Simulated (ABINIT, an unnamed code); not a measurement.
An unnamed-code input for a self-consistent single point of a sheet of ZrSe2 (3 atoms in the cell) (DFT, PBE, plane waves, PAW files):

Unnamed-code input:
```yaml
# ZrSe2
crystal:
  lattice:
    - [3.66199800, 0.00000000, 0.00000000]
    - [-1.83100000, 3.17138400, 0.00000000]
    - [0.00000000, 0.00000000, 17.09987000]
  atoms:
    - { symbol: Zr, position: [0.00000000, 0.00000000, 0.50000000] }
    - { symbol: Se, position: [0.33333300, 0.66666700, 0.59064000] }
    - { symbol: Se, position: [0.66666700, 0.33333300, 0.40936000] }
kpoints:
  mp_grid:
    grid: [7, 7, 1]
hamiltonian:
  xc: pbe
  pseudopotentials:
    paw: { folder: ./paw }
    kind: paw
scf:
  occupations:
    method: gaussian
    width: 0.136
output:
  forces: true
  eigenvalues: true
  stress: true
```

Question: Write the same calculation as an input for ABINIT.

Answer: One input that does it (others would too):

```
# ZrSe2, PseudoDojo nc-sr-05 PBE standard
pp_dirpath "./"
pseudos "Zr.upf, Se.upf"
acell 3*1.0
rprim
         6.9201740564    0.0000007668    0.0000000000
        -3.4600876922    5.9930461480    0.0000000000
         0.0000000000    0.0000000000   32.3140710667
natom 3
ntypat 2
znucl 40 34
typat 1 2 2
xcart
         0.0000000000    0.0000000000   16.1570355334
        -0.0000004427    3.9953643543   19.0859829348
         3.4600868068    1.9976825605   13.2280881319
ecut 43
occopt 7
tsmear 0.00499791
nband 29
kptopt 1
ngkpt 7 7 1
nshiftk 1
shiftk 0 0 0
nstep 100
toldfe 1.0e-09
diemac 20
prtwf 0
prtden 0
prtvol 1
enunit 1
```

Basis, cutoffs, solver keys and any potentials are the target program's own. This input uses DFT, PBE, plane waves, norm-conserving pseudopotentials (PseudoDojo nc-sr-05 PBE standard).

The starting cell was generated: these elements placed on a structure prototype, without a prior relaxation; it need not be a known phase or ordering of this composition. Its lattice was rescaled in the plane by a random factor within 2.5 % of one. For this run, on top of that: lattice scaled in the plane by 0.98.
